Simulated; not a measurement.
## Response to strain in ZnGeP2

The parent structure is ZnGeP$_{2}$ in the chalcopyrite structure (space group I-42d, No. 122).

```yaml
crystal:
  lattice:
    - [-2.68698, 2.68698, 5.31275]
    - [2.68698, -2.68698, 5.31275]
    - [2.68698, 2.68698, -5.31275]
  atoms:
    - { symbol: Zn, position: [0.00000, 0.00000, 0.00000] }
    - { symbol: Zn, position: [0.75000, 0.25000, 0.50000] }
    - { symbol: Ge, position: [0.50000, 0.50000, 0.00000] }
    - { symbol: Ge, position: [0.25000, 0.75000, 0.50000] }
    - { symbol: P, position: [0.87500, 0.87461, 0.49961] }
    - { symbol: P, position: [0.12539, 0.62500, 0.00039] }
    - { symbol: P, position: [0.37500, 0.37539, 0.50039] }
    - { symbol: P, position: [0.62461, 0.12500, 0.99961] }
```

Cartesian axes are those of the cell as printed.

Strains are applied to the cell and any free atomic positions relax; under biaxial strain the out-of-plane vector relaxes too.

Computed with Kohn–Sham DFT with the LDA functional, run with PAW and 420 eV plane waves, no spin-orbit coupling.

Notes on the quantities. in-plane stress: mean in-plane stress (compression positive).

```tsv
change	width of the top valence band	ratio −ε⊥/ε∥	in-plane stress	smallest direct gap	band gap
base	1.56 eV	–	–	1.18 eV	1.00 eV
biaxial strain −3.00 %, plane normal [001], relaxed out of plane	1.58 eV	0.91	+4.8 GPa	1.34 eV	0.77 eV
biaxial strain −2.25 %, plane normal [001], relaxed out of plane	1.56 eV	0.91	+3.5 GPa	1.31 eV	0.85 eV
biaxial strain −1.50 %, plane normal [001], relaxed out of plane	1.55 eV	0.92	+2.3 GPa	1.29 eV	0.93 eV
biaxial strain −0.75 %, plane normal [001], relaxed out of plane	1.52 eV	–	+1.1 GPa	1.27 eV	1.00 eV
```

Whether these cells are dynamically stable was not tested.
